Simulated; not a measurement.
# Ga(P,As): Ga$_{2}$AsP

A 32-atom cell of Ga(P,As) started in the zinc blende structure, site fractions P 0.500, As 0.500, short-range order -0.04 in the first shell of the mixed sites (0 is random, a negative value favours unlike neighbours), space group P1 at the end.

The mixing enthalpy is taken against the end members in the zinc blende type, relaxed in the same cell and mesh.

Computed with PBE (plane waves to 420 eV, PAW). Spin–orbit coupling is left out; PBE gaps are too small against experiment. Its k-point mesh 3×3×3, Fermi–Dirac width 0.01 eV.

The volume per atom is 22.22 Å³ and the Ga–P bonds is 2.399 Å on average, from 2.382 to 2.416 (32). The As–Ga bonds is 2.472 Å on average, from 2.455 to 2.493 (32) and the mixing enthalpy per site of the mixed sublattice is 13 meV. The departure of the mean lattice parameter from Vegard's line comes out as under 0.15 %, inside the noise of the relaxations and the PBE gap over the mesh and listed points off it is 0.82 eV.

```xyz
32
Lattice="-5.6216 5.6227 5.6229 5.6217 -5.6221 5.6224 5.6229 5.6234 -5.6223" Properties=species:S:1:pos:R:3 pbc="T T T"
Ga     5.6678     2.8581    -2.8484
Ga     5.6666     0.0308     0.0343
Ga     5.6254    -2.8047     2.8221
Ga     2.8495     5.6538    -2.8526
Ga     0.0077    -0.0007     0.0738
Ga     2.7996     2.8114     0.0786
Ga     2.7735     0.0323     2.8703
Ga     5.5794     2.7820     2.7757
Ga     2.7224    -2.7992     5.6113
Ga    -0.0027     5.7008    -0.0088
Ga    -0.0050     2.7387     2.8264
Ga     2.8105     5.6164     2.7296
Ga    -0.0459    -0.0537     5.5758
Ga     2.9015     2.8278     5.6199
Ga    -2.8094     5.6163     2.8258
Ga    -2.8012     2.7341     5.6081
P      1.3830    -1.3949     4.2060
P      7.0282     1.4197     1.4175
As     1.4281     4.2488    -1.3944
P     -1.4064     1.3695     4.2052
P      1.4060     1.3941     1.4437
P      4.2154     4.2056     1.3944
P      4.2171     1.4195     4.2062
As    -4.2380     4.1856     4.2281
As    -1.4021     4.2047     1.3927
P      1.4073     7.0406     1.3928
As     1.4266     4.2080     4.2066
As     4.1930    -4.2295     4.2287
As     1.4057     1.3961     6.9916
P      4.2412     4.2293    -4.2056
As     4.2382     1.4404    -1.3951
As     4.1924    -1.3934     1.4148
```
